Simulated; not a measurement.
**Point defect V_Ta in Ta3N5 (Cmcm)**

Calculation: PBE, PAW (plane waves to 420 eV). The supercell holds 96 host sites (3×1×1 repeats of a cell of 32 atoms), with a 2×2×2 shifted k-point sampling for the final energies. Site at the start: the Ta site on Wyckoff position 8f. Finite-size correction: monopole term and site-potential alignment. Dielectric constants: PBE linear response of the host. Finite-size and sampling errors can reach tenths of an eV here.  Spin–orbit coupling is left out, which matters for these heavy elements. Each charge was run from one starting moment only (0 or 1 μB), so high-spin states weren't tried and could lie lower.

Formation energies E_f are given with the Fermi level at the valence-band maximum. Chemical conditions: N-rich (Δμ(Ta) = -2.77 eV; only phases computed here count, gases as isolated molecules at 0 K); Ta-richest allowed (Δμ(Ta) = -1.66 eV, bounded by epsilon TaN; only phases computed here count, gases as isolated molecules at 0 K). Reference phases: Ta: bcc Ta.

Charges with a result: −2, −3, −4, −5. Others weren't obtained, and one of them could lie lower, also by skipping a charge.

| charge | moment (μB) | largest move off a lattice site (Å) | image correction with alignment (eV) | E_f, N-rich (eV) | E_f, Ta-richest allowed (eV) |
|---|---|---|---|---|---|
| −2 | 1.0 | 0.76 | 0.77 | 6.78 | 7.89 |
| −3 | not spin-polarised | 0.71 | 1.22 | 7.62 | 8.73 |
| −4 | 1.0 | 0.25 | 1.81 | 8.94 | 10.05 |
| −5 | not spin-polarised | 0.28 | 2.40 | 9.60 | 10.71 |

Transition levels above the valence-band maximum: ε(−2/−3) = 0.84 eV; ε(−4/−5) = 0.66 eV. On the lower envelope of the bound states, inside the gap: (−2/−3) at 0.84 eV; (−3/−5) at 0.99 eV.

Flagged in the runs: a host whose relaxation on this sampling wasn't shown to rest.

All states together cost about 6 core-hours (a rough figure).
